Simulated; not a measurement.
A run: PtS2 with a change (uniaxial strain ε_zz = +0.50 %); DFT with PBEsol-D3(BJ), PAW potentials and a 420 eV plane-wave cutoff, no spin-orbit coupling.

Input:

Input:
```yaml
crystal:
  lattice:
    - [3.5595273452, 0, 0]
    - [-1.7797636726, 3.0826411064, 0]
    - [0, 0, 4.4043796992]
  atoms:
    - { symbol: Pt, position: [0, 0, 0] }
    - { symbol: S, position: [0.3333333333, 0.6666666667, 0.2713592687] }
    - { symbol: S, position: [0.6666666667, 0.3333333333, 0.7286407313] }
basis: { ecutwfc: 420, ecutrho_ratio: 4, xc_grid: 2, fft_grid_basis: typed }
kpoints: { mp_grid: { grid: [19, 19, 13] } }
hamiltonian:
  xc: pbesol
  dispersion: d3bj
  pseudopotentials: { kind: paw }
scf: { occupations: { method: fermi_dirac, width: 0.1 }, convergence: { dr2_threshold: 0.0000000003 } }
relax: { f_tol: 0.005, max_steps: 50 }
output: { forces: true, stress: true }
checkpoint: { write: state.ck, write_every: 1000 }
```

Output (explanatory and most iteration lines left out):

```
Relaxation: its limit of steps is 50 (relax.max_steps)
Pseudopotential: Pt, paw, valence charge 18
Pseudopotential: S, paw, valence charge 6
Crystal: 3 atoms, lattice volume = 48.328 Å³
Basis set: ecut = 420 eV, 921 PW (Γ), exchange–correlation on 48×48×60 points (8 copies of the dense FFT grid, shifted against one another)
Bands: 19, of which v1, the nominal top of the filled ones, is band 15 counted from 1 (14 counted from 0)
Symmetry: 12 space group operations
Space group: P-3m1 (ITA 164), of the structure as read, at distance tolerance 3.6e-5 Å
k-points: 460 of 4693
Functional: x = pbesol(κ = 0.804, μ = 0.12345679012345678), c = pbesol(β = 0.046)
SCF iter   1: F=—  HF=-14156.087915 eV  |F-HF|=—  |Δ(HF+E_count)|=         —  Δρ=4.93e-3  dr2=1.27e-2  ethr=1.77e-3  ⟨swp⟩=5.0  Hψ=42257  notcnv=0
SCF iter   2: F=—  HF=-14156.086193 eV  |F-HF|=—  |Δ(HF+E_count)|=   1.72e-3  Δρ=2.88e-3  dr2=4.33e-3  ethr=4.23e-5  ⟨swp⟩=1.7  Hψ=13387  notcnv=0
SCF 1 converged in 9 iterations: F = -14156.085189 eV  dr2 = 2.37e-11
relax step   1: F+E_penalty+E_count = -14156.08518950 eV  Δ(F+E_penalty+E_count) = +0.000e0 eV  max|allowed force component| = 6.127e-2 eV/Å  Δτ_max = 0.0000 Å  (9 SCF iters, accepted)
Crystal: 3 atoms, lattice volume = 48.328 Å³
SCF iter   1: F=—  HF=-14156.085451 eV  |F-HF|=—  |Δ(HF+E_count)|=         —  Δρ=5.30e-4  dr2=1.46e-4  ethr=4.71e-7  ⟨swp⟩=2.0  Hψ=31807  notcnv=0
SCF iter   2: F=—  HF=-14156.085426 eV  |F-HF|=—  |Δ(HF+E_count)|=   2.53e-5  Δρ=2.41e-4  dr2=1.82e-5  ethr=4.71e-7  ⟨swp⟩=2.2  Hψ=11831  notcnv=0
SCF 2 converged in 7 iterations: F = -14156.085453 eV  dr2 = 6.72e-11
relax step   2: F+E_penalty+E_count = -14156.08545310 eV  Δ(F+E_penalty+E_count) = -2.636e-4 eV  max|allowed force component| = 5.887e-3 eV/Å  Δτ_max = 0.0048 Å  (7 SCF iters, accepted)
Crystal: 3 atoms, lattice volume = 48.328 Å³
SCF iter   1: F=—  HF=-14156.085424 eV  |F-HF|=—  |Δ(HF+E_count)|=         —  Δρ=4.66e-5  dr2=1.12e-6  ethr=3.73e-8  ⟨swp⟩=2.2  Hψ=20498  notcnv=0
SCF iter   2: F=—  HF=-14156.085456 eV  |F-HF|=—  |Δ(HF+E_count)|=   3.17e-5  Δρ=2.12e-5  dr2=1.40e-7  ethr=3.74e-9  ⟨swp⟩=1.0  Hψ=12420  notcnv=0
SCF 3 converged in 5 iterations: F = -14156.085456 eV  dr2 = 1.31e-10
relax step   3: F+E_penalty+E_count = -14156.08545554 eV  Δ(F+E_penalty+E_count) = -2.448e-6 eV  max|allowed force component| = 1.412e-5 eV/Å  Δτ_max = 0.0004 Å  (5 SCF iters, accepted)
SCF converged after 5 iterations
Free energy (F): -14156.085456 eV
Internal energy: -14156.074232 eV  (E = F + TS)
E sigma→0 (E₀):  -14156.079844 eV
Entropy (-TS):   -0.011224 eV (-3.741 meV/atom)
Fermi energy:    13.582304 eV
  E_disp       = -1.237790  (pairwise vdW)
--- Forces (eV/Å), atoms counted from 1 ---
  atom   1  Pt    -0.00000000    -0.00000000     0.00000000
  atom   2  S     -0.00000000     0.00000000    -0.00001412
  atom   3  S      0.00000000    -0.00000000     0.00001412
--- Stress (GPa, compression-positive) ---
       -0.232010      -0.000000      -0.000000
       -0.000000      -0.232010       0.000000
       -0.000000       0.000000      -0.411851
  P = ⅓ Tr σ = -0.2920 GPa (-2.920 kbar)
--- Relaxed structure (3 steps of the walk, 3 accepted, 0 SCFs on fresh bases) ---
  atoms:
    - { symbol: Pt, position: [3.653855422416756e-36, 3.362456934428705e-36, 0.0] }
    - { symbol: S, position: [0.3333333333333333, 0.6666666666666666, 0.2703745313233584] }
    - { symbol: S, position: [0.6666666666666666, 0.3333333333333333, 0.7296254686766417] }
```

No phonon test of stability was made. All final runs are without spin polarisation. The cell was made from PtS₂ in the CdI2 type structure (space group P-3m1, No. 164; layered) by this change: uniaxial strain ε_zz = +0.50 %. The strain is counted from the cell relaxed at this level (c = 4.382 Å), where the layers sit far closer together than in real PtS₂. The bands overlap here, so the run describes a metal, while real bulk PtS₂ is a semiconductor.
